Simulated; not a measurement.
Starting structure for the (111) surface of germanium, Si on one of 4 surface atoms, no caps (bottom of the slab: built like the top, H on every dangling bond, free).

```
CELL_PARAMETERS angstrom
      8.14587     0.00000     0.00000
     -4.07294     7.05453     0.00000
      0.00000     0.00000    28.50000
ATOMIC_POSITIONS crystal
  Ge 0.50000 0.00000 0.33793
  Ge 0.50000 0.50000 0.33793
  Ge 0.00000 0.00000 0.33793
  Ge 0.00000 0.50000 0.33793
  Ge 0.16667 0.83333 0.36710
  Ge 0.16667 0.33333 0.36710
  Ge 0.66667 0.83333 0.36710
  Ge 0.66667 0.33333 0.36710
  Ge 0.66667 0.83333 0.45461
  Ge 0.66667 0.33333 0.45461
  Ge 0.16667 0.83333 0.45461
  Ge 0.16667 0.33333 0.45461
  Ge 0.33333 0.66667 0.48379
  Ge 0.33333 0.16667 0.48379
  Ge 0.83333 0.66667 0.48379
  Ge 0.83333 0.16667 0.48379
  Ge 0.83333 0.66667 0.57130
  Ge 0.83333 0.16667 0.57130
  Ge 0.33333 0.66667 0.57130
  Ge 0.33333 0.16667 0.57130
  Ge 0.50000 0.50000 0.60047
  Ge 0.50000 0.00000 0.60047
  Ge 0.00000 0.50000 0.60047
  Ge 0.00000 0.00000 0.60047
  Ge 0.00000 0.50000 0.68799
  Ge 0.00000 0.00000 0.68799
  Ge 0.50000 0.50000 0.68799
  Ge 0.50000 0.00000 0.68799
  Si 0.66667 0.33333 0.71716
  Ge 0.66667 0.83333 0.71716
  Ge 0.16667 0.33333 0.71716
  Ge 0.16667 0.83333 0.71716
  H  0.50000 0.00000 0.28284
  H  0.50000 0.50000 0.28284
  H  0.00000 0.00000 0.28284
  H  0.00000 0.50000 0.28284
```

Computed with PBE (plane waves to 420 eV, PAW).

Set-up: 36 atoms, 12.4 Å thick at the start with caps and adatoms (thin: gaps and levels are the slab's own); mesh 4x4x1; 0.025 eV smearing; dipole correction on; 8 atoms held, the rest relaxed; held to the start's symmetry, so lower structures may exist; no spin (no spin-polarised run to compare, though such a face may carry moments), no spin-orbit, no U. Held atoms (counted from 1): 13, 14, 15, 16, 17, 18, 19, 20.

Task: Which atoms move most when this structure relaxes, how far, and what energy is gained?

Result: the energy falls by 0.35 eV. It is one candidate, not shown to be the stable structure of the face. Moves over a fifth of the largest (Å, atoms counted from 1):

| atom | Δx | Δy | Δz |
|---|---|---|---|
| Si29 | 0.00 | 0.00 | -0.68 |

Path of the relaxation:

```tsv
step	E − E_final (eV)	largest force component (eV/Å)
1	0.354	0.702
2	0.223	0.272
3	0.167	0.285
4	0.089	0.255
5	0.031	0.280
6	0.026	0.266
8	0.001	0.038
9	0.000	0.012
```
